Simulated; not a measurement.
Substrate model: Si(100) 2x1 dimer surface, one row of 4 dimers, 5 layers, bottom layer H-capped and fixed, every top atom capped by H; cell 7.7 x 15.3 Å; two neighbouring H replaced by OH; about 5 Å thick over the host's atoms, 24 atoms held; the lower dihydride is canted and the layers over it are shifted sideways by a few tenths of an Å, alike in all states. These are PBE-D3(BJ) (plane waves to 420 eV, PAW) values and carry that method's errors. k mesh 2 x 1 x 1. The slab states were run without spin polarisation. No spin-orbit coupling. Results hold for this slab, coverage and mesh. Each barrier is the saddle point's height over the relaxed start (climbing-image NEB, finished by a saddle search where needed); no vibrational corrections are included. The saddle order is not shown. The ends were relaxed from one prepared geometry each.

Step: the surface fragment of HfCl4 exchanges a second ligand with a neighbouring O-H group, starting from the surface left by an earlier step (HfCl4 exchanges a ligand with a surface O-H group and HCl forms), after HCl has left.

Start:

```
atom     x (Å)   y (Å)   z (Å)
------  ------  ------  ------
Si(32)   1.633   8.332   7.598
H(60)    1.168  12.107   8.986
O(62)   -2.886   8.455   9.148
O(64)    0.850   8.554   9.172
H(65)    1.005   9.478   9.479
Hf(a0)  -1.233   8.260  10.110
Cl(a2)  -0.799   6.077   9.257
Cl(a3)  -1.737   7.674  12.303
Cl(a4)  -0.740  10.601  10.480
```

End:

| atom | x (Å) | y (Å) | z (Å) |
|---|---|---|---|
| Si(32) | 1.617 | 8.298 | 7.634 |
| H(60) | 1.107 | 12.135 | 9.005 |
| O(62) | -2.578 | 8.277 | 9.027 |
| O(64) | 0.636 | 8.226 | 8.998 |
| H(65) | 1.570 | 10.239 | 11.169 |
| Hf(a0) | -0.960 | 8.175 | 10.070 |
| Cl(a2) | -0.974 | 6.165 | 11.259 |
| Cl(a3) | -0.812 | 10.068 | 11.472 |
| Cl(a4) | 2.845 | 10.179 | 10.916 |

Question: Give the geometry at the top of the path.

Answer: 
```csv
atom,x (Å),y (Å),z (Å)
Si(32),1.61,8.32,7.71
H(60),1.14,12.19,8.97
O(62),-2.55,8.34,9.03
O(64),0.72,8.36,9.15
H(65),1.06,9.85,10.16
Hf(a0),-1.00,7.96,10.11
Cl(a2),-0.92,5.64,10.11
Cl(a3),-1.64,8.32,12.33
Cl(a4),0.52,10.62,11.09
```
It lies 0.76 eV over the start.
